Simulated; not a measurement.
**GeO2, response to strain**

The reference is GeO2 in the rutile structure (space group P4_2/mnm, No. 136; a = 4.428 Å, c = 2.884 Å). Axes: x, y, z lie along a, b, c of the conventional cell.

Strains are applied to the cell and any free atomic positions relax; under biaxial strain the out-of-plane vector relaxes too; under stress the whole cell relaxes.

Computed with PBEsol (PAW, spin-orbit coupling left out).

```json
[
 {"change": "base", "volume per atom": "9.43 Å³", "band gap": "1.57 eV", "electron mass": "0.20 mₑ along c, 0.24 mₑ across (at Γ)"},
 {"change": "biaxial strain −1.97 %, plane normal [001], relaxed out of plane", "volume per atom": "9.18 Å³", "band gap": "(withheld)", "electron mass": "0.21 mₑ out of plane, 0.25 mₑ in plane (at Γ)"},
 {"change": "biaxial strain +1.46 %, plane normal [001], relaxed out of plane", "volume per atom": "(withheld)", "band gap": "1.45 eV", "electron mass": "0.20 mₑ out of plane, 0.24 mₑ in plane (at Γ)"},
 {"change": "biaxial strain +4.62 %, plane normal [001], relaxed out of plane", "volume per atom": "10.07 Å³", "band gap": "1.32 eV", "electron mass": "0.20 mₑ out of plane, 0.24 mₑ in plane (at Γ)"},
 {"change": "isotropic strain −5.42 %", "volume per atom": "7.97 Å³", "band gap": "4.02 eV", "electron mass": "0.32 mₑ along c, 0.40 mₑ across (at Γ)"},
 {"change": "uniaxial strain ε_yy = +4.68 %", "volume per atom": "9.87 Å³", "band gap": "1.23 eV", "electron mass": "0.24 mₑ along x, 0.21 mₑ along y, 0.19 mₑ along z (at Γ)"},
 {"change": "uniaxial stress, 1 GPa tension along z", "volume per atom": "9.43 Å³", "band gap": "1.54 eV", "electron mass": "0.20 mₑ along z, 0.24 mₑ across (at Γ)"},
 {"change": "uniaxial stress, 5 GPa compression along z", "volume per atom": "9.40 Å³", "band gap": "1.69 eV", "electron mass": "0.21 mₑ along z, 0.26 mₑ across (at Γ)"}
]
```

Complete the table.


- biaxial strain −1.97 %, plane normal [001], relaxed out of plane, band gap: 1.77 eV
- biaxial strain +1.46 %, plane normal [001], relaxed out of plane, volume per atom: 9.62 Å³

Effective masses come from finite differences of ±0.01 Å⁻¹. Beyond what the load breaks, stability against distortions was not tested.
